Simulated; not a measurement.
Take GaN in the zinc blende structure (space group F-43m, No. 216; a = 4.549 Å) as the base. Axes: x, y, z lie along the cube axes.

Modification: compressive biaxial strain of 1.06 % in the plane normal to [001], as in epitaxy on a mismatched substrate; the out-of-plane cell vector and the atoms relax.

Levels (PAW): PBE (420 eV, no SOC); r2SCAN (500 eV, scalar-relativistic without spin-orbit coupling); HSE06 (420 eV, no spin-orbit coupling); PBE+SOC (420 eV, noncollinear with spin-orbit coupling).

One geometry, relaxed with PBE, under each level:

The valence-band top lists the three highest levels at Γ (Kramers pairs under SOC), from the VBM.

```csv
level,band gap,lowest conduction level above the VBM at special points,valence-band top at Γ,electron mass,pressure
PBE,1.57 eV,Γ 1.57 eV; X 3.27 eV; M 3.41 eV; N 4.48 eV,"0.00, 0.00, -0.10 eV",0.15 mₑ (at Γ),18.3 kbar
r2SCAN,1.98 eV,Γ 1.98 eV; X 3.69 eV; M 3.83 eV; N 5.01 eV,–,0.16 mₑ (at Γ),-43.4 kbar
HSE06,?,?,–,–,–
PBE+SOC,1.57 eV,Γ 1.57 eV; X 3.27 eV; M 3.40 eV; N 4.47 eV,"0.00, -0.01, -0.11 eV",0.15 mₑ (at Γ),18.1 kbar
```

### Question
Give the withheld HSE06 results.

### Answer

- HSE06, band gap: 2.79 eV
- HSE06, lowest conduction level above the VBM at special points: Γ 2.79 eV; X 4.36 eV; M 4.50 eV

Single points use the geometry relaxed with PBE. Their cutoffs differ, which shifts pressures a little. The spin-orbit shifts are approximate. Effective masses come from finite differences of ±0.01 Å⁻¹. Stability against distortions was not tested. This is not the structure that GaN has at room temperature and ambient pressure. k-point labels follow each cell's own Brillouin zone.
